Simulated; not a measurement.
Results of PBE (plane waves, PAW) for Ni (model structure, from the simple cubic type, Pm-3m, No. 221).

Output (set-up and result lines):

```
WARN output.stress: scf.convergence.dr2_threshold = 1e-7 eV (the SCF's general default) is looser than the 1e-10 eV advised for a printed stress (1e-10 eV for …
Relaxation: its limit of steps is 80 (relax.max_steps)
Crystal: 1 atoms, lattice volume = 12.890 Å³
Basis set: ecut = 520 eV, 365 PW (Γ), exchange–correlation on 36×36×36 points (8 copies of the dense FFT grid, shifted against one another)
Bands: 14, of which v1, the nominal top of the filled ones, is band 9 counted from 1 (8 counted from 0)
Symmetry: 48 space group operations
Space group: Pm-3m (ITA 221), of the structure as read, at distance tolerance 2.3e-5 Å
k-points: 455 of 13824
Initial density: superposition of atomic densities (chi_scale 0.1, normalization cell)
Functional: x = pbe(κ = 0.804, μ = 0.2195149727645171), c = pbe(β = 0.06672455060314922)
SCF 1 converged in 12 iterations: F = -5839.019301 eV  dr2 = 2.13e-11
relax step   1: F+E_penalty+E_count = -5839.01930141 eV  Δ(F+E_penalty+E_count) = +0.000e0 eV  max|allowed force component| = 0.000e0 eV/Å  Δτ_max = 0.0000 Å  (12 SCF iters, accepted)
SCF converged after 12 iterations
Magnetization: 0.5914 μB (9.2957 up, 8.7043 down)
Free energy (F): -5839.019301 eV
Internal energy: -5839.001898 eV  (E = F + TS)
E sigma→0 (E₀):  -5839.010600 eV
Fermi energy:    14.603714 eV
--- Forces (eV/Å), atoms counted from 1 ---
  atom   1  Ni    -0.00000000    -0.00000000     0.00000000
--- Stress (GPa, compression-positive) ---
       -2.594742       0.000000       0.000000
        0.000000      -2.594742       0.000000
        0.000000       0.000000      -2.594742
  P = ⅓ Tr σ = -2.5947 GPa (-25.947 kbar)
```

Problem. Write an input file that produces this run.

Solution. This is not unique; one that fits is 
Input:
```yaml
crystal:
  lattice:
    - [2.344706146, 0.0, 0.0]
    - [0.0, 2.344706146, 0.0]
    - [0.0, 0.0, 2.344706146]
  atoms:
    - { symbol: Ni, position: [0.0, 0.0, 0.0], spin: 2.0 }
basis:
  ecutwfc: 520
  ecutrho_ratio: 4
  xc_grid: 2
kpoints:
  mp_grid: { grid: [24, 24, 24] }
hamiltonian:
  xc: pbe
  dispersion: none
  pseudopotentials: { kind: paw }
scf:
  occupations: { method: fermi_dirac, width: 0.05 }
output:
  forces: false
  stress: true
  eigenvalues: true
magnetization:
  spin_polarized: true
relax:
  f_tol: 0.004
  escape_saddle: false
  max_steps: 80
```

The cell is one volume of an energy–volume scan, off the minimum.

The run is spin-polarised with parallel starting moments, which need not be the measured order.

Note: the magnetic order was assumed, not searched for or taken from measurement. Note: the moment fell from a high start of 2 μB to 0.59 μB, an ordinary size for nickel. Note: the cell keeps the symmetry of its start, so it can be a saddle point.

A model structure was made by putting elements into a prototype or built by hand; it is no filed structure, need not be a known phase, and can be a saddle point held by its symmetry.
